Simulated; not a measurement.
Starting geometry of a relaxation of a model of amorphous Hf$_{18}$O$_{36}$Cu, as a machine-learned potential (CHGNet) left it. It is a model cell: composition and starting density were chosen by hand, and all elements were melted together.

```
CELL_PARAMETERS angstrom
      8.92138     0.00000     0.00000
      0.00000     8.92138     0.00000
      0.00000     0.00000     8.92138
ATOMIC_POSITIONS crystal
  Hf 0.71149 0.53038 0.14267
  Hf 0.57406 0.86864 0.16092
  Hf 0.31753 0.66519 0.42487
  Hf 0.36618 0.37931 0.18531
  Hf 0.63008 0.43886 0.52473
  Hf 0.73787 0.89653 0.81873
  Hf 0.82720 0.18852 0.28810
  Hf 0.62807 0.24748 0.91767
  Hf 0.92792 0.80516 0.14930
  Hf 0.91555 0.52451 0.84468
  Hf 0.20592 0.16005 0.52253
  Hf 0.58665 0.00145 0.51563
  Hf 0.01463 0.46303 0.46150
  Hf 0.20822 0.98865 0.21828
  Hf 0.36753 0.99238 0.85430
  Hf 0.04994 0.86067 0.63861
  Hf 0.33563 0.41558 0.77411
  Hf 0.99340 0.15603 0.90740
  O  0.19050 0.37564 0.60169
  O  0.34569 0.49955 0.98918
  O  0.66915 0.73796 0.99816
  O  0.85142 0.24499 0.07189
  O  0.58863 0.02033 0.97828
  O  0.40055 0.10632 0.62126
  O  0.53191 0.88484 0.72265
  O  0.07611 0.08755 0.69964
  O  0.83939 0.47496 0.61875
  O  0.55046 0.35959 0.72098
  O  0.39213 0.22614 0.90194
  O  0.17632 0.94242 0.45713
  O  0.10805 0.66389 0.52845
  O  0.74584 0.73084 0.26509
  O  0.71974 0.45934 0.92021
  O  0.21874 0.84303 0.77917
  O  0.30835 0.18343 0.30059
  O  0.20752 0.48638 0.31566
  O  0.00588 0.24021 0.42344
  O  0.92830 0.58660 0.06917
  O  0.79023 0.92502 0.58735
  O  0.67171 0.02275 0.28817
  O  0.65734 0.22592 0.46949
  O  0.50087 0.52451 0.31777
  O  0.90785 0.73428 0.76965
  O  0.97755 0.01108 0.24742
  O  0.58237 0.32413 0.13870
  O  0.78312 0.13466 0.79840
  O  0.14177 0.76643 0.21951
  O  0.45562 0.84898 0.37647
  O  0.17384 0.07977 0.01370
  O  0.36443 0.88250 0.07260
  O  0.07612 0.37056 0.86541
  O  0.81325 0.43583 0.32921
  O  0.90948 0.93818 0.97243
  O  0.42505 0.56928 0.59583
  Cu 0.25628 0.67952 0.05463
```

Calculation: PBE, scalar-relativistic without spin-orbit coupling (plane waves to 420 eV, PAW). Sampling: the zone centre alone; Fermi-Dirac width 0.02 eV; collinear spin, started from a total moment of 1 μB (at the end a net moment of 1.0 μB). The cell may change its shape at fixed volume.

Bonds are counted up to Hf-Hf 3.34 Å, Hf-O 2.78 Å, Hf-Cu 3.12 Å, O-O 1.58 Å, O-Cu 2.38 Å, Cu-Cu 2.90 Å. Two cations that share two anions don't count as bonded, nor two that share one unless they lie closer than Hf-Hf 3.25 Å, Hf-Cu 3.04 Å, Cu-Cu 2.82 Å.

What does the relaxation do?

The energy falls by 50 meV/atom in 30 steps, and the largest force component goes from 0.63 to 0.030 eV/Å. The run converged. Stress components of up to 0.5 GPa stay. Mean coordination at one set of cut-offs (metal atoms count anions alone where O, N, F or Cl are present): Hf 6.11 to 6.22, O 3.14 to 3.19, Cu 3.00 to 3.00.

Which 6 atoms move most, and how (Å, apart from the cell's own change and a common shift)?


```
atom     dx     dy     dz
----  -----  -----  -----
O49   -0.19   0.86   0.78
Hf4   -0.47  -0.47  -0.41
O26    0.58  -0.08   0.43
Cu55   0.67   0.16  -0.05
Hf3    0.11  -0.18  -0.36
O34    0.18  -0.36  -0.11
```
